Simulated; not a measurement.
The parent structure is Gd in the hcp (Mg type) structure (space group P6_3/mmc, No. 194; a = 3.648 Å, c = 5.835 Å; ferromagnetic).

Level of theory: Kohn–Sham DFT with the PBE functional, run with PAW and 420 eV plane waves, no spin-orbit coupling.

Each order is relaxed in cell and atoms; arrows give the starting signs on the magnetic atoms.

One change was made to it. Results:

The shortest interatomic distance decreases by 0.0385 Å to 3.560 Å; the energy hardly moves (to 0.01 eV only: unlike meshes or grids).

Problem. Name the change that was made.
A) ↑↓ start, q = (0, 0, 0), 2 atoms
B) ↑↓↑↓ start, q = (0, 1/2, 0), 4 atoms
C) non-magnetic

Solution. B, ↑↓↑↓ start, q = (0, 1/2, 0), 4 atoms. For comparison, the shortest interatomic distance in the other runs: ↑↓ start, q = (0, 0, 0), 2 atoms gives 3.577 Å; non-magnetic gives 3.366 Å.

The magnetic state is the one reached from the starting moments; the real material's order can differ, and small cells can't hold many antiferromagnetic ones. The state of the 4f shell was not checked for lower solutions. No phonon test of stability was made. Spin-polarised in the final run: ↑↓↑↓ start, q = (0, 1/2, 0), 4 atoms, base and ↑↓ start, q = (0, 0, 0), 2 atoms; the other runs are not.
